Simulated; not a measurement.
Starting structure for S on the (10-10) surface of alpha quartz (every outer O closed by H; a constructed slab, bottom: O), one in a cell of 28 Å², started at the site 'over O at depth 0.9 Å'.

Host crystal: alpha quartz, with a band gap (PBE, scalar-relativistic without spin-orbit coupling).

```yaml
crystal:
  lattice:
    - [5.02113, 0.00000, 0.00000]
    - [0.00000, 5.50951, 0.00000]
    - [0.00000, 0.00000, 32.00000]
  atoms:
    - { symbol: O, position: [0.73222, 0.43440, 0.33274] }
    - { symbol: O, position: [0.18872, 0.17452, 0.33877] }
    - { symbol: Si, position: [0.97193, 0.33966, 0.36416] }
    - { symbol: O, position: [0.13205, 0.56374, 0.38614] }
    - { symbol: O, position: [0.79826, 0.18610, 0.39794] }
    - { symbol: O, position: [0.54053, 0.79351, 0.42127] }
    - { symbol: Si, position: [0.25024, 0.67155, 0.42963] }
    - { symbol: Si, position: [0.75806, 0.99574, 0.43616] }
    - { symbol: O, position: [0.04286, 0.87273, 0.44759] }
    - { symbol: O, position: [0.27748, 0.45484, 0.46392] }
    - { symbol: O, position: [0.65485, 0.12984, 0.47834] }
    - { symbol: Si, position: [0.46616, 0.33508, 0.49962] }
    - { symbol: O, position: [0.65435, 0.54067, 0.52092] }
    - { symbol: O, position: [0.27754, 0.21505, 0.53530] }
    - { symbol: O, position: [0.04239, 0.79758, 0.55174] }
    - { symbol: Si, position: [0.75762, 0.67443, 0.56313] }
    - { symbol: Si, position: [0.24999, 0.99873, 0.56965] }
    - { symbol: O, position: [0.54010, 0.87654, 0.57808] }
    - { symbol: O, position: [0.79781, 0.48367, 0.60129] }
    - { symbol: O, position: [0.13212, 0.10699, 0.61312] }
    - { symbol: Si, position: [0.97129, 0.33046, 0.63515] }
    - { symbol: O, position: [0.18745, 0.49521, 0.66075] }
    - { symbol: O, position: [0.73130, 0.23547, 0.66650] }
    - { symbol: H, position: [0.78354, 0.53833, 0.30976] }
    - { symbol: H, position: [0.36832, 0.24292, 0.33756] }
    - { symbol: H, position: [0.36751, 0.42770, 0.66169] }
    - { symbol: H, position: [0.78339, 0.13579, 0.68998] }
    - { symbol: S, position: [0.18745, 0.49521, 0.71560] }
```

Calculation: PBE (plane waves to 420 eV, PAW).

Slab: 28 atoms, 12.2 Å thick at the start with caps and adatoms under the adsorbate (thin: gaps and levels are the slab's own); k 4x4x1, smearing 0.01 eV, dipole-corrected; 13 atoms held, the rest relaxed; no symmetry held; spin-polarised, no spin-orbit, no U, no dispersion correction. Held atoms (counted from 1): 1, 2, 3, 4, 5, 6, 7, 8, 9, 10, 11, 24, 25.

### Question
Which atoms move most when this structure relaxes, how far, and what energy is gained?

### Answer
the energy falls by 0.86 eV; the adsorbate paired with a surface O atom. The run ends with a moment of 0.0 μB a cell. At the end it is bonded to O. In PBE it is, or lies within 0.03 eV of, the lowest of the starts that converged. Moves over a fifth of the largest (Å, atoms counted from 1):

```csv
atom,Δx,Δy,Δz
H27,0.14,1.30,0.16
S28,-0.38,0.72,-0.27
H26,0.20,-0.22,0.04
```

Path of the relaxation:

| step | E − E_final (eV) | largest force component (eV/Å) |
|---|---|---|
| 1 | 0.857 | 3.308 |
| 3 | 0.225 | 0.842 |
| 5 | 0.084 | 0.365 |
| 7 | 0.032 | 0.442 |
| 10 | 0.008 | 0.081 |
| 12 | 0.003 | 0.122 |
| 14 | 0.000 | 0.052 |
| 16 | 0.000 | 0.010 |
